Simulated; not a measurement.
Start from K2Se in the anti-fluorite structure (space group Fm-3m, No. 225; a = 7.610 Å). Axes: x, y, z lie along the cube axes.

Method: PBEsol (PAW, no SOC).

Before the change:

```
Item       Result
--------  -------
Band gap  2.11 eV
```

The change: biaxial strain −2.00 %, plane normal [001], relaxed out of plane (Cartesian); in-plane vectors clamped, the third vector and the atoms free.

**Question.** How does this affect the band gap and out-of-plane strain?

**Answer.** The band gap goes up by 0.02 eV (2.11 eV → 2.13 eV); the out-of-plane strain comes out as +1.47 %.

No phonon test of stability was made.
